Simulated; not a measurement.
# (Ti,Si)O2: Ti$_{3}$O$_{8}$Si

A 24-atom cell of (Ti,Si)O2 started in the monoclinic (baddeleyite) structure, site fractions Ti 0.750, Si 0.250, short-range order +0.05 among the nearest mixed sites of the first mixed sublattice (0 is random, a negative value favours unlike neighbours), space group Pc at the end, its cell sheared by up to 9° against the end member's.

Calculation: PBE (plane waves to 420 eV, PAW). No spin–orbit coupling; the runs are not spin-polarised; PBE gaps are too small against experiment. Its k-point mesh 2×4×4, Fermi–Dirac width 0.01 eV.

| Item | Value |
|---|---|
| volume per atom | 9.93 Å³ |
| O–Ti bonds (within 1.22 times the sum of covalent radii) | 1.984 Å on average, from 1.838 to 2.156 (36) |
| O–Si bonds (within 1.22 times the sum of covalent radii) | 1.771 Å on average, from 1.737 to 1.879 (10) |
| check of the structure type | not passed: over a tenth of the atoms count other neighbours than the ideal type within 1.2 times their shortest bond (scaled by covalent radii), so no mixing enthalpy is given |
| PBE gap over the mesh and listed points off it | 2.43 eV |

```xyz
24
Lattice="9.6091 0.0000 -0.9540 0.0000 4.5101 0.0000 0.4111 0.0000 5.4570" Properties=species:S:1:pos:R:3 pbc="T T T"
Ti     1.6306     2.1577     3.5553
Ti     6.2541     2.1915     3.1015
Si     3.7753     2.4177     1.3712
Ti     8.5647     2.3108     0.9552
Si     3.9809     4.3474     4.0997
Ti     8.7703     4.4543     3.6837
Ti     1.4250     0.0973     0.8267
Ti     6.0485     0.0636     0.3730
O      0.7657     1.0520     4.8151
O      5.3942     0.8751     4.2166
O      4.3559     3.4690     0.1060
O      9.2852     3.4919    -0.2541
O      4.5615     3.2961     2.8345
O      9.4908     3.2732     2.4745
O      0.5602     1.2030     2.0866
O      5.1887     1.3799     1.4881
O      2.5071     3.5552     4.5656
O      7.1384     3.4463     4.1564
O      2.8828     1.1810     0.5386
O      7.5675     1.0645    -0.1096
O      3.0884     1.0741     3.2671
O      7.7730     1.1905     2.6189
O      2.3015     3.2099     1.8371
O      6.9329     3.3187     1.4279
```
